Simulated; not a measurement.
Step 1 of the relaxation of Ru on the W site in monolayer 1H WS2, charge 0: positions (Å) and forces (eV/Å). Calculation: PBE, PAW (plane waves to 420 eV). 3×3×1 Γ-centred k-points, no spin polarisation. The relaxation began from host sites, with small random moves.

```
48
Lattice="12.7496 0.0000 0.0000 -6.3748 11.0415 0.0000 0.0000 0.0000 20.0000" Properties=species:S:1:pos:R:3:forces:R:3 pbc="T T T"
Ru    -0.0377     1.8376     9.9534    0.5975   -1.1135    0.7829
S      1.6270     0.9020    11.5247   -0.6841    0.2530    0.0128
S      1.6236     0.8717     8.4099   -0.5396    0.5076    0.2263
W     -1.5928     4.6173     9.9424   -0.3056   -0.0923    1.8113
S      0.0107     3.6274    11.5969   -0.0769    0.3115   -0.8303
S      0.0000     3.6571     8.4841    0.3597   -0.1134   -0.5887
W     -3.1931     7.3587    10.0066    0.2018    0.1037   -0.2603
S     -1.5956     6.4333    11.5667    0.1126   -0.0643   -0.1197
S     -1.5887     6.4420     8.4362   -0.0902    0.2974   -0.4620
W     -4.7217    10.1132     9.9990   -1.0012   -0.5197    0.0301
S     -3.1803     9.2035    11.5661    0.2131   -0.1853    0.3469
S     -3.1877     9.2099     8.4265    0.3468   -0.3183   -0.2011
W      3.2116     1.7897     9.9786    0.5643    1.4921    0.2096
S      4.7861     0.9156    11.5652    0.0649   -0.0685    0.1968
S      4.7897     0.9211     8.4264    0.2213   -0.2619   -0.2433
W      1.6460     4.5739    10.0123   -0.7558    0.8054   -0.0509
S      3.1829     3.6806    11.5634    0.3990   -0.5533    0.1096
S      3.1858     3.6716     8.4286    0.2340   -0.2137   -0.0343
W     -0.0032     7.3675     9.9947    0.0822   -0.2241    0.3832
S      1.5936     6.4323    11.5741   -0.0245    0.0027   -0.1217
S      1.5877     6.4383     8.4351    0.1552   -0.1465    0.0359
W     -1.5895    10.1143    10.0038    0.0653    0.1061   -0.1985
S     -0.0089     9.2010    11.5722    0.1143   -0.0304    0.0758
S      0.0008     9.2006     8.4378   -0.0217    0.0288   -0.2204
W      6.3789     1.8480    10.0018   -0.1482   -0.2718   -0.0364
S      7.9730     0.9276    11.5688   -0.2194   -0.1388    0.2510
S      7.9611     0.9158     8.4317    0.0761    0.1050   -0.0323
W      4.7871     4.5945    10.0027   -0.1838   -0.0428   -0.1840
S      6.3733     3.6874    11.5656    0.0267   -0.0451    0.2381
S      6.3810     3.6749     8.4322   -0.0188    0.1269   -0.0768
W      3.1959     7.3607    10.0029   -0.2267   -0.1143   -0.0115
S      4.7802     6.4320    11.5720    0.0157    0.0858    0.0754
S      4.7807     6.4395     8.4377   -0.0019   -0.0086   -0.1331
W      1.5852    10.1239    10.0011    0.0718    0.0297    0.1255
S      3.1817     9.1993    11.5644    0.2326    0.2893   -0.1518
S      3.1795     9.2044     8.4318    0.1230    0.1043   -0.0014
W      9.5230     1.8781    10.0252    0.6137   -0.7466   -0.4625
S     11.1550     0.9649    11.6111   -0.1272   -0.2468   -0.5682
S     11.1796     0.8995     8.4800   -0.5485    0.9709   -0.8978
W      7.9709     4.5966    10.0077    0.0772    0.0757   -0.2879
S      9.5690     3.6815    11.5654    0.1385    0.4182    0.0558
S      9.5681     3.6738     8.4295   -0.2085    0.0722   -0.2690
W      6.3665     7.3598    10.0033    0.1516    0.0040   -0.0258
S      7.9701     6.4363    11.5636   -0.1031    0.0446    0.1724
S      7.9611     6.4369     8.4320    0.0026    0.0243    0.0212
W      4.7880    10.1728     9.9699   -0.2994   -1.1963    1.5316
S      6.3711     9.1976    11.5638    0.1141    0.3541   -0.2129
S      6.3738     9.2043     8.4372    0.2099    0.1031   -0.0089
```

The cell's energy here lies 0.87 eV above the relaxed end, reached after 6 steps.
